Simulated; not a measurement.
Several settings converged on Si (metastable BC8 phase, not diamond; Ia-3, 8 atoms in the cell)

```xyz
8
Lattice="-3.3112 3.3112 3.3112 3.3112 -3.3112 3.3112 3.3112 3.3112 -3.3112" Properties=species:S:1:pos:R:3 pbc="T T T"
Si     0.9830    -0.9830     2.3282
Si    -0.9830     0.9830     4.2942
Si     2.3282     0.9830    -0.9830
Si     4.2942    -0.9830     0.9830
Si     0.9830     0.9830     0.9830
Si     2.3282     2.3282     2.3282
Si    -0.9830     2.3282     0.9830
Si     0.9830     4.2942    -0.9830
```

Base method: LDA (PW92), default PAW files made with PBE (plane waves).

Base settings: basis.ecutwfc = 420 eV; kpoints.mp_grid.grid = 7 7 7; hamiltonian.xc = lda; hamiltonian.pseudopotentials = {kind: paw} (the program's default PAW files); scf.occupations.method = fermi_dirac; scf.occupations.width = 0.1 eV.

Core times come from one kind of shared machine, to one figure; runs under 30 s give none.

**The force threshold of a relaxation**

On Si (R3, 8 atoms in the cell): one atom moved by 0.15 angstrom.

In this ladder: relax = atoms.

The mesh stays at the base's, so the ladder's end is converged at best in this setting alone.

Only quantities that move along the ladder and can be compared are tabulated.

| relax.f_tol | largest force left (eV/Å) | relaxation steps | core time / last (rough) |
|---|---|---|---|
| 0.2 eV/Å | 0.0078 | 3 | 0.6 |
| 0.1 eV/Å | 0.0077 | 3 | 0.6 |
| 0.05 eV/Å | 0.0077 | 4 | 0.8 |
| 0.03 eV/Å | 0.0076 | 4 | 0.8 |
| 0.02 eV/Å | 0.0076 | 4 | 0.8 |
| 0.01 eV/Å | 0.0076 | 4 | 0.8 |
| 0.005 eV/Å | 0.0075 | 4 | 0.8 |
| 0.002 eV/Å | 0.0002 | 5 | 1.0 |
| 0.001 eV/Å | 0.0002 | 5 | 1 |

Coarsest relax.f_tol that holds the largest force left within 0.005 eV/Å of the last step, with all finer ones: 0.002 eV/Å; the step before is off by 0.0074 eV/Å. At 0.005 eV/Å the force left (0.0075 eV/Å) is above the threshold asked for. That alone doesn't show a failed run, since a threshold may be tested on each Cartesian component and not on the length of the force.

**Zone-centre phonons against the mesh**

In this ladder: phonons.method = dfpt.

Frequencies are those of the unrelaxed cell, without the LO-TO term of polar crystals.

Only quantities that move along the ladder and can be compared are tabulated.

| kpoints.mp_grid.grid | highest zone-centre frequency (cm⁻¹) | lowest optical frequency (cm⁻¹) | core time / last (rough) |
|---|---|---|---|
| 2 2 2 | 416.7 | 148.2 | – |
| 3 3 3 | 453.7 | 158.4 | – |
| 4 4 4 | 450.8 | 154.7 | – |
| 5 5 5 | 439.0 | 154.6 | 0.10 |
| 6 6 6 | 441.6 | 155.1 | 0.2 |
| 8 8 8 | 441.0 | 154.8 | 0.4 |
| 10 10 10 | 441.5 | 154.8 | 1 |

Coarsest kpoints.mp_grid.grid that holds the highest zone-centre frequency within 10 cm⁻¹ of the last step, with all finer ones: 4 4 4; the step before is off by 12 cm⁻¹.

Coarsest kpoints.mp_grid.grid that holds the lowest optical frequency within 1 cm⁻¹ of the last step, with all finer ones: 4 4 4; the step before is off by 3.5 cm⁻¹.

On the base run: the starting cell comes from a database of computed structures (which also holds hypothetical and non-ambient phases and stackings), without a prior relaxation at this level. Its lattice was rescaled by up to half a per cent.

Left out of this page: 2 runs of the series stopped by limits of time or memory.

Keys are those of the program.
